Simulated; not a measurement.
# SrTe: biaxial strain −0.83 %, plane normal [111], relaxed out of plane

Consider SrTe in the rock salt structure (space group Fm-3m, No. 225; a = 6.607 Å). Axes: x, y, z lie along the cube axes.

Now apply this change: compressive biaxial strain of 0.83 % in the plane normal to [111], as in epitaxy on a mismatched substrate; the out-of-plane cell vector and the atoms relax.

Level of theory: PBEsol, PAW, cutoff 420 eV, no spin-orbit coupling. Settings: 9×9×9 k-points, 0.05 eV Fermi–Dirac smearing.

Volume per atom: 35.72 Å³ (base 36.05 Å³)
Space group: R-3m (No. 166) (base Fm-3m (No. 225))
Shortest interatomic distance: 6.224 bohr (base 6.242 bohr)
Energy relative to the base (free energy F): +0.9 meV/atom
Pressure (mean of the normal stresses, compression positive): 3.2 kbar (base 0.0 kbar)
Band gap: 1.52 eV (base 1.57 eV)
Gap character: indirect, Γ → F
Smallest direct gap: 2.28 eV (base 2.33 eV)
Electron mass: 1.3 mₑ along k, 0.24 mₑ across (at X) (base 1.3 mₑ along k, 0.24 mₑ across (at X))
Valence-band top at Γ (three highest levels, from the VBM): 0.00, 0.00, -0.08 eV (base 0.00, 0.00, 0.00 eV)
Valley order (the lowest conduction-band minima on the path, energy above the VBM, named in the base's zone): X along [010] 1.52 eV; Γ 2.81 eV (base X along ⟨100⟩ 1.57 eV; Γ 2.82 eV)
Out-of-plane strain: +0.77 %
Ratio −ε⊥/ε∥: 0.93

Cost of the whole job for the changed cell (relaxation, final SCF and bands): roughly 50 core-seconds.

Spin-orbit coupling, missing from the scalar runs, can matter with Te. Masses are band curvatures over ±0.01 Å⁻¹ around the edge. Along k means along the line from Γ to the band edge. No phonon test of stability was made. k-point labels follow each cell's own Brillouin zone.
